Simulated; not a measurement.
Model: wurtzite AlN(10-10), 3x2 cell, 3 double layers, lowest double layer fixed; cell 9.3 x 10.0 Å; two cation sites carry OH and two anion sites H; about 6 Å thick over the host's atoms, 24 atoms held. Calculation: PBE-D3(BJ) (plane waves to 420 eV, PAW). Sampling: 1x1x1 k points. The slab states were run without spin polarisation. No spin-orbit coupling. A thicker slab, a larger cell or a denser mesh can move such energies by a tenth of an eV or more. Energies are static: no zero-point or thermal part. Each state was relaxed from one prepared geometry.

One TMI a cell is brought to wurtzite AlN(10-10) with two OH and two H. Relaxed result near the molecule:

```
atom     x (Å)  y (Å)   z (Å)
------  ------  -----  ------
N(0)     0.010  1.814   7.194
N(12)    0.004  6.885   7.225
Al(13)  -0.008  5.034   7.326
O(72)    3.137  4.052   8.833
H(73)    3.125  3.084   8.521
O(74)   -3.175  4.643   9.034
H(75)   -3.271  3.705   9.258
H(76)    3.095  7.119   8.243
In(a0)   2.377  4.432  10.793
C(a1)    2.169  2.521  11.757
H(a2)    1.870  1.795  10.992
H(a3)    3.120  2.211  12.206
H(a4)    1.399  2.566  12.535
C(a5)    2.955  6.500  11.031
H(a6)    3.973  6.586  10.629
H(a7)    2.268  7.139  10.462
H(a8)    2.951  6.822  12.078
C(a9)    0.108  4.543   9.280
H(a10)   0.719  5.408   9.603
H(a11)   0.559  3.545   9.359
H(a12)  -0.845  4.579   9.818
```

**Question.** What is the energy change on arrival against the free TMI and the slab before, and how much of it is dispersion?

**Answer.** -1.79 eV (negative: bound); the D3 term gives -0.68 eV of it. Bonds to the surface: Al(13)-C(a9) 2.02 Å, O(72)-In(a0) 2.14 Å. A bond of the molecule or of the site has already stretched, broken or formed on arrival.

Here TMI is trimethylindium.
